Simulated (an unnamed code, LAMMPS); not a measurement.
Crystalline C, 1000 atoms, one frame of classical dynamics at 600 K, cell scaled from the potential's lattice parameter to the PBE one and held. Cell 17.86 × 17.86 × 17.86 Å, C1000, 1000 atoms. Prepared with Erhart-Albe potential (SiC_Erhart-Albe.tersoff) (LAMMPS): 30 ps at 600 K at fixed volume, last frame. 

Basis: localised support functions (accuracy medium) on a full density matrix. k-points: zone centre alone; occupations: Fermi-Dirac, 0.052 eV; spin polarisation not allowed. Spin-orbit coupling is left out.

### Question
Estimate the bonding that PBE, support functions at accuracy medium on the grid of 420 eV run with the unnamed code returns for this input.

### Answer

- coordination (neighbours within 1.809 Å) = 100.0 % 4-fold
- C-C bonds, mean ± spread = 1.548 ± 0.037 Å
- bond angles, mean ± spread = 109.4° ± 2.3°
- pressure (static part) = 1.81 GPa
